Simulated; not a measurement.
Band offset of GaAs/InP (001) on GaAs by the potential line-up, from a (001) superlattice of 6 double layers of GaAs and 4 of InP (both in the zinc blende type), in-plane lattice that of GaAs; the cell holds Ga6As6In4P4; its two interfaces are unlike, and offsets are their mean. Offsets are the edge of InP less that of GaAs.

Methods: PBE (plane waves to 420 eV, PAW); r2SCAN (plane waves to 500 eV, PAW); HSE06 (plane waves to 420 eV, PAW). Geometries and values that name no level are of the first. Scalar-relativistic, without spin–orbit coupling; PBE gaps are too small against experiment. Its k-point mesh 8×8×1, Fermi–Dirac width 0.01 eV. HSE06 ran on meshes of its own (5×5×4, 5×5×3); its edges and gaps are taken over the mesh and over extra points off it, mostly where PBE has its edges.

| quantity (eV) | GaAs | InP |
|---|---|---|
| valence edge over the bulk's mean potential (HSE06) | 1.198 | 3.254 |
| conduction edge over the same (HSE06) | 2.193 | 4.508 |

In the superlattice the mean electrostatic potential energy in InP lies -2.201 eV against that in GaAs (PBE).

**Question.** Work out the offsets and the type of alignment.

**Answer.** Valence: 3.254 − (1.198) + (-2.201) = -0.15 eV. Conduction: 4.508 − (2.193) + (-2.201) = +0.11 eV. The junction is type I (straddling).
